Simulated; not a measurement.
Results of PBEsol-D3(BJ) (plane waves, PAW) for fluorite SrF2.

Input file:

Input:
```yaml
crystal:
  lattice:
    - [0.0, 2.8590160339, 2.8590160339]
    - [2.8590160339, 0.0, 2.8590160339]
    - [2.8590160339, 2.8590160339, 0.0]
  atoms:
    - { symbol: Sr, position: [0.0, 0.0, 0.0] }
    - { symbol: F, position: [0.25, 0.25, 0.25] }
    - { symbol: F, position: [0.75, 0.75, 0.75] }
basis:
  ecutwfc: 520
  ecutrho_ratio: 4
  xc_grid: 2
kpoints:
  mp_grid: { grid: [10, 10, 10] }
  band_path:
    path:
      - [0.0, 0.0, 0.0]
      - [0.045455, 0.0, 0.045455]
      - [0.090909, 0.0, 0.090909]
      - [0.136364, 0.0, 0.136364]
      - [0.181818, 0.0, 0.181818]
      - [0.227273, 0.0, 0.227273]
      - [0.272727, 0.0, 0.272727]
      - [0.318182, 0.0, 0.318182]
      - [0.363636, 0.0, 0.363636]
      - [0.409091, 0.0, 0.409091]
      - [0.454545, 0.0, 0.454545]
      - [0.5, 0.0, 0.5]
      - [0.541667, 0.083333, 0.541667]
      - [0.583333, 0.166667, 0.583333]
      - [0.625, 0.25, 0.625]
      - [0.375, 0.375, 0.75]
      - [0.340909, 0.340909, 0.681818]
      - [0.306818, 0.306818, 0.613636]
      - [0.272727, 0.272727, 0.545455]
      - [0.238636, 0.238636, 0.477273]
      - [0.204545, 0.204545, 0.409091]
      - [0.170455, 0.170455, 0.340909]
      - [0.136364, 0.136364, 0.272727]
      - [0.102273, 0.102273, 0.204545]
      - [0.068182, 0.068182, 0.136364]
      - [0.034091, 0.034091, 0.068182]
      - [0.055556, 0.055556, 0.055556]
      - [0.111111, 0.111111, 0.111111]
      - [0.166667, 0.166667, 0.166667]
      - [0.222222, 0.222222, 0.222222]
      - [0.277778, 0.277778, 0.277778]
      - [0.333333, 0.333333, 0.333333]
      - [0.388889, 0.388889, 0.388889]
      - [0.444444, 0.444444, 0.444444]
      - [0.5, 0.5, 0.5]
      - [0.5, 0.464286, 0.535714]
      - [0.5, 0.428571, 0.571429]
      - [0.5, 0.392857, 0.607143]
      - [0.5, 0.357143, 0.642857]
      - [0.5, 0.321429, 0.678571]
      - [0.5, 0.285714, 0.714286]
      - [0.5, 0.25, 0.75]
      - [0.5, 0.2, 0.7]
      - [0.5, 0.15, 0.65]
      - [0.5, 0.1, 0.6]
      - [0.5, 0.05, 0.55]
    npoints: 1
hamiltonian:
  xc: pbesol
  dispersion: d3bj
  pseudopotentials: { kind: paw }
scf:
  occupations: { method: fermi_dirac, width: 0.01 }
  convergence: { dr2_threshold: 0.0000000003 }
output:
  forces: true
  stress: true
  eigenvalues: true
  write_bands: true
```

Excerpt of the program's output:

```
Crystal: 3 atoms, lattice volume = 46.739 Å³
Basis set: ecut = 520 eV, 1243 PW (Γ), exchange–correlation on 64×64×64 points (8 copies of the dense FFT grid, shifted against one another)
Bands: 16, of which v1, the nominal top of the filled ones, is band 12 counted from 1 (11 counted from 0)
Symmetry: 48 space group operations
Space group: Fm-3m (ITA 225), of the structure as read, at distance tolerance 3.6e-5 Å
k-points: 47 of 1000
Functional: x = pbesol(κ = 0.804, μ = 0.12345679012345678), c = pbesol(β = 0.046)
SCF iter   1: F=—  HF=-5099.836356 eV  |F-HF|=—  |Δ(HF+E_count)|=         —  Δρ=1.32e-2  dr2=5.25e-2
SCF iter   2: F=—  HF=-5099.826982 eV  |F-HF|=—  |Δ(HF+E_count)|=   9.37e-3  Δρ=6.93e-3  dr2=1.24e-2
  ...
SCF iter   6: F=—  HF=-5099.823402 eV  |F-HF|=—  |Δ(HF+E_count)|=   4.15e-6  Δρ=1.13e-5  dr2=2.98e-8
SCF iter   7: F=-5099.823402 eV  HF=-5099.823402 eV  |F-HF|=1.16e-10  |Δ(HF+E_count)|=   7.60e-9  Δρ=1.06e-6  dr2=1.49e-10
SCF 1 converged in 7 iterations: F = -5099.823402 eV  dr2 = 1.49e-10
SCF converged after 7 iterations
Free energy (F): -5099.823402 eV
Internal energy: -5099.823402 eV  (E = F + TS)
E sigma→0 (E₀):  -5099.823402 eV
Fermi energy:    6.892153 eV
--- Forces (eV/Å), atoms counted from 1 ---
  atom   1  Sr    -0.00000000     0.00000000     0.00000000
  atom   2  F     -0.00000000     0.00000000    -0.00000000
  atom   3  F     -0.00000000     0.00000000    -0.00000000
--- Stress (GPa, compression-positive) ---
       -0.000158       0.000000      -0.000000
        0.000000      -0.000158      -0.000000
       -0.000000       0.000000      -0.000158
  P = ⅓ Tr σ = -0.0002 GPa (-0.002 kbar)
```

The PAW data were made under PBE.

Computing time: roughly 3 core-seconds.

The program is an electronic-structure code.
